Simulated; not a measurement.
```xyz
24
Lattice="4.3996 0.0000 0.0000 0.0000 4.3996 0.0000 0.0000 0.0000 36.3275" Properties=species:S:1:pos:R:3 pbc="T T T"
Ga     0.0000     0.0000     1.6333
Sb     2.1998     0.0000     3.1882
Ga     2.1998     2.1998     4.7367
Sb     0.0000     2.1998     6.2885
Ga     0.0000     0.0000     7.8377
Sb     2.1998     0.0000     9.3876
Ga     2.1998     2.1998    10.9376
Sb     0.0000     2.1998    12.4868
Ga     0.0000     0.0000    14.0385
Sb     2.1998     0.0000    15.5870
Ga     2.1998     2.1998    17.1419
Sb     0.0000     2.1998    18.6717
In     0.0000     0.0000    20.4443
P      2.1998     0.0000    21.8695
In     2.1998     2.1998    23.2973
P      0.0000     2.1998    24.7136
In     0.0000     0.0000    26.1334
P      2.1998     0.0000    27.5514
In     2.1998     2.1998    28.9694
P      0.0000     2.1998    30.3892
In     0.0000     0.0000    31.8054
P      2.1998     0.0000    33.2333
In     2.1998     2.1998    34.6584
Sb     0.0000     2.1998     0.1036
```

Values marked by level come from PBE (plane waves to 420 eV, PAW); HSE06 (plane waves to 420 eV, PAW); HSE06 with spin-orbit coupling (plane waves to 420 eV, PAW). Geometries and values that name no level are of the first. Values not marked SOC have no spin–orbit coupling. Its k-point mesh 7×7×1, Fermi–Dirac width 0.01 eV. HSE06 ran on meshes of its own (4×4×1, 5×5×3, 5×5×4); its edges and gaps are taken over the mesh and over extra points off it, mostly where PBE has its edges.

### Question
This cell holds two materials in layers. Name them, and give its gap and band alignment.

### Answer
A (001) superlattice of 6 double layers of GaSb and 6 of InP (both in the zinc blende type), in-plane lattice that of GaSb; the last plane of InP is replaced by that of GaSb, so both interfaces are alike; the cell holds Ga6Sb7In6P5. Offsets are the edge of InP less that of GaSb.
* **strain of bulk InP held on this lattice, in plane and along the normal**: +4.41 %, then -4.80 %
* **PBE gap of the superlattice over the mesh and listed points off it**: under 0.05 eV, a closing that PBE's small gaps can cause
* **HSE06 gap of the superlattice over the mesh and listed points off it**: 0.29 eV
* **HSE06+SOC gap of the superlattice over the mesh and listed points off it**: 0.10 eV
* **valence offset with the HSE06 line-up**: -0.55 eV
* **conduction offset with the HSE06 line-up**: -0.31 eV
